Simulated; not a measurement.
**Mg2Sn: biaxial strain −1.20 %, plane normal [111], relaxed out of plane**

Base system: Mg$_{2}$Sn (space group Fm-3m, No. 225; a = 6.818 Å; relaxed with 0.1 eV smearing). Axes: x, y, z lie along the cube axes.

It is then changed as follows: compressive biaxial strain of 1.20 % in the plane normal to [111], as in epitaxy on a mismatched substrate; the out-of-plane cell vector and the atoms relax.

Computed with PBE, scalar-relativistic without spin-orbit coupling. Γ-centred 15×15×15 mesh, Fermi–Dirac width 0.1 eV.

| quantity | base | changed | shift |
|---|---|---|---|
| volume per atom | 26.41 Å³ | 25.94 Å³ | -0.47 Å³ |
| energy relative to the base (free energy F) | 0 meV/atom | +2.2 meV/atom | +2.2 meV/atom |
| pressure (mean of the normal stresses, compression positive) | 0.0 GPa | 0.8 GPa | +0.8 GPa |
| band gap | zero | zero | – |
| out-of-plane strain | – | +0.63 % | – |
| ratio −ε⊥/ε∥ | – | 0.53 | – |
| mean in-plane stress (compression positive) | – | +1.1 GPa | – |

Cost of the whole job for the changed cell (relaxation, final SCF and bands): about 2.1 core-minutes (a rough figure).

Whether these cells are dynamically stable was not tested.
